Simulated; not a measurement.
Starting structure for C on the (111) surface of germanium (2x2 Ge adatom at T4; a constructed slab, bottom: 4 H on 4 bottom sites), one in a cell of 57 Å², started at the site 'over Ge at depth 1.5 Å'.

```
CELL_PARAMETERS angstrom
      8.14587     0.00000     0.00000
     -4.07294     7.05453     0.00000
      0.00000     0.00000    33.50000
ATOMIC_POSITIONS crystal
  Ge 0.00000 0.00000 0.33721
  Ge 0.50000 0.00000 0.33721
  Ge 0.00000 0.50000 0.33721
  Ge 0.50000 0.50000 0.33721
  Ge 0.16667 0.33333 0.36203
  Ge 0.66667 0.33333 0.36203
  Ge 0.16667 0.83333 0.36203
  Ge 0.66667 0.83333 0.36203
  Ge 0.16726 0.33274 0.43637
  Ge 0.66549 0.33274 0.43637
  Ge 0.16726 0.83451 0.43637
  Ge 0.66667 0.83333 0.43505
  Ge 0.33333 0.16667 0.46255
  Ge 0.83183 0.16366 0.46045
  Ge 0.33634 0.66817 0.46045
  Ge 0.83183 0.66817 0.46045
  Ge 0.33333 0.16667 0.53774
  Ge 0.82714 0.15427 0.53493
  Ge 0.34573 0.67286 0.53493
  Ge 0.82714 0.67286 0.53493
  Ge 0.00149 0.00075 0.56398
  Ge 0.49925 0.00075 0.56398
  Ge 0.00000 0.50000 0.54781
  Ge 0.49925 0.49851 0.56398
  Ge 0.97630 0.98815 0.63988
  Ge 0.51185 0.98815 0.63988
  Ge 0.00000 0.50000 0.62053
  Ge 0.51185 0.52370 0.63988
  Ge 0.15863 0.34137 0.65603
  Ge 0.68275 0.34137 0.65603
  Ge 0.15863 0.81725 0.65603
  Ge 0.66667 0.83333 0.67800
  H  0.00082 0.00041 0.29069
  H  0.49959 0.00041 0.29069
  H  0.00000 0.50000 0.29070
  H  0.49959 0.49918 0.29069
  Ge 0.00000 0.50000 0.69946
  C  0.15863 0.34137 0.72274
```

All values below come from PBE (plane waves to 420 eV, PAW).

Model: 38-atom slab, 13.7 Å thick at the start with caps and adatoms under the adsorbate (thin: gaps and levels are the slab's own), 3x3x1 mesh, Fermi-Dirac 0.01 eV, dipole correction, 20 atoms held, the rest relaxed; start symmetry kept, larger cells not searched; spin-polarised, no spin-orbit, no U, no dispersion correction. Held atoms (counted from 1): 1, 2, 3, 4, 5, 6, 7, 8, 9, 10, 11, 12, 13, 14, 15, 16, 33, 34, 35, 36.

Question: Which atoms move most when this structure relaxes, how far, and what energy is gained?

Answer: the energy falls by 1.35 eV. The run ends with a moment of 0.0 μB a cell, a value that depends on the mesh. At the end it is bonded to 2 Ge. In PBE it is, or lies within 0.03 eV of, the lowest of the starts that converged. Moves over a fifth of the largest (Å, atoms counted from 1):

```
atom     Δx     Δy     Δz
----  -----  -----  -----
C38   -0.53   0.31  -0.32
Ge37  -0.21   0.12   0.17
Ge27   0.22  -0.13   0.02
Ge29   0.14  -0.08   0.15
Ge30   0.10  -0.04  -0.09
Ge31   0.09  -0.07  -0.09
```

Path of the relaxation:

| step | E − E_final (eV) | largest force component (eV/Å) |
|---|---|---|
| 1 | 1.348 | 2.344 |
| 2 | 0.540 | 1.695 |
| 3 | 0.154 | 0.639 |
| 4 | 0.053 | 0.213 |
| 5 | 0.032 | 0.208 |
| 6 | 0.004 | 0.074 |
| 7 | 0.001 | 0.026 |
| 8 | 0.000 | 0.017 |
